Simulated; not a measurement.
We look at the energy of the reaction as written. Reaction: cell B + 3 H2O (gas) → cell A. Negative: the products are lower in energy.

Cell A: a slab of composition Mo18H12S36O6 built on MoS2 (R3m) (0001), with 27 atoms on that crystal's sites, 72 atoms, hexagonal cell of 9.46 Å (77.5 Å²), symmetry P1 within 0.02 Å, 12.3 Å thick under 15 Å of vacuum, in-plane vectors held at the crystal's; planes from bottom to top: S9 | Mo9 | S9 | H2 | H8O6 | H2 | S9 | Mo9 | S9, its two faces unlike (dipole correction applied); foreign atoms: H2O with no bond to the solid, its nearest contact O···S 3.30 Å; H2O with no bond to the solid, its nearest contact O···S 3.23 Å; H2O with no bond to the solid, its nearest contact O···S 3.38 Å; H2O with no bond to the solid, its nearest contact H···S 2.48 Å; H2O with no bond to the solid, its nearest contact H···S 2.21 Å; H2O with no bond to the solid, its nearest contact H···S 2.31 Å; the host is a cell whose start was taken from, or built on, an entry of a structure database, and that this text hasn't matched to a measured one; spin state with PBE: run without spin, k-point mesh 3×3×1.
```
CELL_PARAMETERS angstrom
      9.45957     0.00000     0.00000
     -4.72979     8.19223     0.00000
      0.00000     0.00000    27.45999
ATOMIC_POSITIONS crystal
  Mo 0.13037 0.12079 0.33316
  S  0.01916 0.23161 0.27614
  S  0.01861 0.23105 0.39032
  Mo 0.13049 0.45352 0.33337
  S  0.01931 0.56445 0.27613
  S  0.01813 0.56429 0.38998
  Mo 0.13069 0.78703 0.33308
  S  0.01900 0.89806 0.27616
  S  0.01854 0.89740 0.38986
  Mo 0.46356 0.12054 0.33335
  S  0.35262 0.23181 0.27617
  S  0.35258 0.23202 0.39032
  Mo 0.46375 0.45395 0.33338
  S  0.35257 0.56508 0.27631
  S  0.35276 0.56480 0.39056
  Mo 0.46338 0.78707 0.33354
  S  0.35288 0.89830 0.27618
  S  0.35237 0.89880 0.39037
  Mo 0.79668 0.12011 0.33319
  S  0.68529 0.23088 0.27606
  S  0.68585 0.23139 0.39039
  Mo 0.79619 0.45322 0.33301
  S  0.68516 0.56440 0.27596
  S  0.68586 0.56432 0.39034
  Mo 0.79602 0.78617 0.33313
  S  0.68506 0.89764 0.27620
  S  0.68604 0.89791 0.39042
  Mo 0.92610 0.07346 0.66511
  S  0.03742 0.96221 0.60825
  S  0.03808 0.96284 0.72204
  Mo 0.92617 0.40791 0.66511
  S  0.03688 0.29614 0.60871
  S  0.03774 0.29638 0.72208
  Mo 0.92642 0.73991 0.66509
  S  0.03734 0.62943 0.60782
  S  0.03809 0.62976 0.72220
  Mo 0.26068 0.07442 0.66491
  S  0.37066 0.96274 0.60758
  S  0.37176 0.96315 0.72181
  Mo 0.26069 0.40770 0.66505
  S  0.37104 0.29641 0.60770
  S  0.37192 0.29660 0.72197
  Mo 0.25989 0.74070 0.66481
  S  0.37119 0.62967 0.60768
  S  0.37176 0.63014 0.72189
  Mo 0.59342 0.07404 0.66446
  S  0.70511 0.96295 0.60760
  S  0.70372 0.96259 0.72186
  Mo 0.59343 0.40745 0.66453
  S  0.70505 0.29676 0.60747
  S  0.70358 0.29583 0.72183
  Mo 0.59369 0.74066 0.66462
  S  0.70536 0.62986 0.60759
  S  0.70392 0.62908 0.72192
  O  0.52839 0.92371 0.50086
  H  0.59509 0.87318 0.49642
  H  0.41434 0.83221 0.49830
  O  0.54648 0.54213 0.49934
  H  0.56151 0.44676 0.49957
  H  0.42791 0.49276 0.50290
  O  0.50680 0.21328 0.49940
  H  0.38749 0.15303 0.49779
  H  0.53675 0.12761 0.49959
  O  0.21047 0.67438 0.49641
  H  0.20241 0.56692 0.49246
  H  0.14089 0.67646 0.47069
  O  0.19475 0.37747 0.50276
  H  0.14127 0.35470 0.53465
  H  0.17308 0.26884 0.49205
  O  0.15167 0.06500 0.49539
  H  0.09850 0.00863 0.52569
  H  0.09101 0.98909 0.46898
```

Cell B: a slab of composition Mo18H6S36O3 built on MoS2 (R3m) (0001), with 27 atoms on that crystal's sites, 63 atoms, hexagonal cell of 9.46 Å (77.5 Å²), symmetry P1 within 0.02 Å, 11.8 Å thick under 15 Å of vacuum, in-plane vectors held at the crystal's; planes from bottom to top: S9 | Mo9 | S9 | H6O3 | S9 | Mo9 | S9, its two faces unlike (dipole correction applied); foreign atoms: H2O with no bond to the solid, its nearest contact H···S 2.47 Å; H2O with no bond to the solid, its nearest contact H···S 2.41 Å; H2O with no bond to the solid, its nearest contact O···S 3.18 Å; the host is a cell whose start was taken from, or built on, an entry of a structure database, and that this text hasn't matched to a measured one; spin state with PBE: run without spin, k-point mesh 3×3×1.
```xyz
63
Lattice="9.4596 0.0000 0.0000 -4.7298 8.1922 0.0000 0.0000 0.0000 27.1717" Properties=species:S:1:pos:R:3 pbc="T T T"
Mo     1.3721     1.1244     9.2386
S     -0.2054     2.0348     7.6733
S     -0.2007     2.0370    10.8086
Mo    -0.1992     3.8552     9.2395
S     -1.7787     4.7673     7.6729
S     -1.7842     4.7599    10.7997
Mo    -1.7828     6.5885     9.2410
S     -3.3570     7.4968     7.6711
S     -3.3592     7.4987    10.8106
Mo     4.5257     1.1296     9.2353
S      2.9474     2.0386     7.6711
S      2.9482     2.0319    10.8055
Mo     2.9492     3.8565     9.2455
S      1.3760     4.7653     7.6730
S      1.3743     4.7650    10.8138
Mo     1.3764     6.5836     9.2409
S     -0.2028     7.4958     7.6740
S     -0.1996     7.5030    10.8003
Mo     7.6781     1.1268     9.2459
S      6.1045     2.0343     7.6687
S      6.0968     2.0402    10.8056
Mo     6.0986     3.8548     9.2338
S      4.5218     4.7673     7.6707
S      4.5294     4.7683    10.8057
Mo     4.5268     6.5877     9.2398
S      2.9497     7.4992     7.6747
S      2.9507     7.4952    10.8096
Mo     8.1030     0.8703    17.8926
S     -4.5112     8.1511    16.3213
S     -4.5112     8.1539    19.4608
Mo     6.5210     3.6052    17.8919
S     -1.3565     2.6987    16.3334
S     -1.3591     2.6938    19.4583
Mo     4.9470     6.3336    17.8934
S     -2.9383     5.4235    16.3220
S     -2.9335     5.4246    19.4584
Mo     1.7947     0.8688    17.8914
S     -1.3578     8.1557    16.3224
S     -1.3594     8.1516    19.4585
Mo     0.2200     3.6075    17.8940
S      1.7922     2.6906    16.3281
S      1.7974     2.6928    19.4570
Mo    -1.3574     6.3330    17.8855
S      0.2223     5.4236    16.3227
S      0.2146     5.4238    19.4631
Mo     4.9450     0.8730    17.8933
S      1.7915     8.1448    16.3335
S      1.7943     8.1544    19.4606
Mo     3.3731     3.6060    17.8873
S      4.9484     2.6919    16.3216
S      4.9458     2.6945    19.4588
Mo     1.7952     6.3281    17.8986
S      3.3712     5.4286    16.3245
S      3.3737     5.4203    19.4634
O     -1.4332     6.3945    13.7010
H     -1.7410     5.6781    13.1171
H     -0.9052     6.9512    13.1004
O     -1.7805     1.1351    13.4301
H      7.3781     0.3666    13.9447
H     -1.5275     1.7815    14.1149
O      3.2227     3.7913    13.5356
H      4.0453     3.2740    13.5194
H      2.5843     3.1959    13.9660
```

Reference: an isolated H2O molecule (singlet) in a box of 11 × 13 × 13 Å.

All numbers come from an electronic-structure code, plane waves with PAW, its PAW set soft_1, cutoff 420 eV, 500 eV for r2SCAN. The structures are at rest with PBE+D3(BJ), within the held lattices; other levels are single points on them. HSE06 runs on coarser k-point meshes, mended by the PBE difference between the two meshes. Neutral cells; Fermi-Dirac smearing of at most 0.05 eV in the solids, energies taken to zero width. The lattices are those relaxed with PBE+D3(BJ), so at other levels the solids can be strained, which adds to the spread. Larger cells are relaxed from a start prepared with the learned potential CHGNet, on a coarser mesh till forces fall under 0.03 eV/Å, which some starts already meet. A dispersion term (D3(BJ), or D4 for r2SCAN) was computed beside these levels and is taken off wherever the name lacks it. Space groups of crystals are read within 0.01 Å. No zero-point or thermal terms. No structure search was made; lower ones may exist. No Hubbard U is applied. No correction for cell size.

Question: Estimate the value that r2SCAN+D4 returns for this input.

Answer: -2.20 eV, for cell B + 3 H2O (gas) → cell A.

Question: How does the value move with the functional?

Answer: 
| Functional | value (eV) | less r2SCAN+D4 |
|---|---|---|
| PBE | -1.57 | 0.63 |
| PBE+D3(BJ) | -2.24 | -0.04 |
| r2SCAN | -1.91 | 0.29 |
| HSE06 | -1.52 | 0.68 |

The levels shown span 0.72 eV, from PBE+D3(BJ) (-2.24) to HSE06 (-1.52).
